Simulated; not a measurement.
CsCl-type LiH (model structure), treated with PBE-D3(BJ) (plane waves, PAW).

Run with plane-wave cutoff 500 eV, 12×12×12 k mesh, gaussian smearing 0.02 eV, scalar-relativistic PAW data made under PBE.

Cell (relaxed at this level):

```
CELL_PARAMETERS angstrom
      2.42237     0.00000     0.00000
      0.00000     2.42237     0.00000
      0.00000     0.00000     2.42237
ATOMIC_POSITIONS crystal
  Li 0.00000 0.00000 0.00000
  H  0.50000 0.50000 0.50000
```

Task: Give the computed band gap.

Result: 
- band gap = 0.68 eV (on the SCF k mesh)

Note: the relaxation could raise the start's symmetry but not lower it, so the cell can be a saddle point.

Static lattice: no zero-point or thermal effects.

The result took about 7 core-seconds (a rough figure).

A model structure was made by putting elements into a prototype or built by hand; it is no filed structure, need not be a known phase, and can be a saddle point held by its symmetry.
